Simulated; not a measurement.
```
CELL_PARAMETERS angstrom
      4.22188     0.00000     0.00000
     -2.11094     3.65625     0.00000
      0.00000     0.00000     6.81472
ATOMIC_POSITIONS crystal
  Mg 0.66667 0.33333 0.49819
  Mg 0.33333 0.66667 0.99819
  Se 0.66667 0.33333 0.87681
  Se 0.33333 0.66667 0.37681
```

Computed with r2SCAN with spin-orbit coupling, rigid bands (plane waves, PAW). Geometry: cell and atoms relaxed with r2SCAN.

Task: Predict the electron conductivity mass (n e² τ/σ) at 300 K, by direction if it differs.

Result: 0.23 (x), 0.23 (y), 0.22 (z) mₑ.

Task: Predict the hole conductivity mass (n e² τ/σ) at 300 K, by direction if it differs.

Result: 2.3 (x), 2.3 (y), 0.84 (z) mₑ.

Task: And the band gap?

Result: 3.25 eV at this level; semilocal functionals usually fall short of the measured gap.

Rigid bands, one relaxation time for all states, no polarons.

MgSe (P6_3mc) is not the form stable at room temperature and pressure; it is a metastable, high-pressure, high- or low-temperature or hypothetical form.
